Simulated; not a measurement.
Hf2B (model structure, started from the Ca2N type, R-3m, No. 166, 3 atoms in the cell)

Method: r²SCAN (plane waves, PAW).

Run with plane-wave cutoff 560 eV, 18×18×18 k mesh, Fermi–Dirac smearing 0.05 eV, scalar-relativistic PAW data made under PBE.

Cell (relaxed at this level):

```
CELL_PARAMETERS angstrom
      1.70564     0.98475     5.27718
     -1.70564     0.98475     5.27718
      0.00000    -1.96951     5.27718
ATOMIC_POSITIONS crystal
  Hf 0.74790 0.74790 0.74790
  Hf 0.25210 0.25210 0.25210
  B  0.00000 0.00000 0.00000
```

```json
{
  "band_gap": "none"
}
```

Note: the relaxation could raise the start's symmetry but not lower it, so the cell can be a saddle point.

Spin–orbit coupling is not included; it can open a gap where bands touch, and shift volumes and moduli.

Computed values are for the static lattice.

It cost around 23 core-minutes (rough) of CPU time.

A model structure was made by putting elements into a prototype or built by hand; it is no filed structure, need not be a known phase, and can be a saddle point held by its symmetry.
